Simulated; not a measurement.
# What a tighter setting buys: kpoints.mp_grid.grid, Si3N4 (P1, 14 atoms in the cell)

Cell: a = 7.6045 Å, b = 7.6045 Å, c = 2.9052 Å, α = 90.00°, β = 90.00°, γ = 120.00°.

Computed with HSE06, PAW files made with PBE (plane waves).

Base settings: basis.ecutwfc = 420 eV; kpoints.mp_grid.grid = 2 2 4; hamiltonian.xc = hse06; hamiltonian.pseudopotentials = {kind: paw} (the program's default PAW files); scf.occupations.method = fixed.

Misses are taken against the tightest run, 3 3 6, which need not be fully converged itself. The energy is the free energy per atom.

Core times come from one kind of shared machine and are given to one figure; runs under 30 s give none.

The starting cell comes from a database of computed structures (which also holds hypothetical and non-ambient phases and stackings), without a prior relaxation at this level. Its atoms were displaced at random from the sites of space group no. 176. In the base run, forces exceed 1 eV/Å. The program's pressure includes its estimate of the finite-basis (Pulay) stress.

| kpoints.mp_grid.grid | energy less reference (meV/atom) | pressure less reference (GPa) | largest difference in the force on any atom (eV/Å) | core time / reference (rough) |
|---|---|---|---|---|
| 1 1 2 | 155.18 | 0.51 | 0.526 | – |
| 2 2 3 | 21.36 | 0.10 | 0.088 | 0.2 |
| 2 2 4 | 4.10 | -0.01 | 0.023 | 0.2 |
| 3 3 6 | 0.00 | 0.00 | 0.000 | 1 |

The last two settings still differ by 4.1 meV/atom, so the table cannot show that the reference is converged.

Coarsest setting among those run that, with all tighter ones, holds the energy within 10 meV/atom of the reference: 2 2 4, off by 4.1 meV/atom; it needs about 0.2 of the reference's time.

Keys are those of the program.
